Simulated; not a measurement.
A 2x2 cell of the 1x1 (100) surface of rock-salt TaC (cut with top plane C + Ta), relaxed from a rattled start

Host crystal: rock-salt TaC, a metal or without a clear band gap (PBE).

Calculation: PBE (plane waves to 420 eV, PAW).

Slab: 32 atoms, 6.9 Å thick at the start (thin: gaps and levels are the slab's own); k 5x5x1, smearing 0.1 eV, dipole-corrected; 16 atoms held, the rest relaxed; no spin, no spin-orbit, no U.

- work function of the top face = 3.50 eV
- energy released from the rattled start = 0.66 eV (set by the size of the random displacements, not a relaxation energy of the surface)
- energy gained against the symmetric clean supercell = 0.000 eV
- cost = about 12 core-minutes (a rough figure)
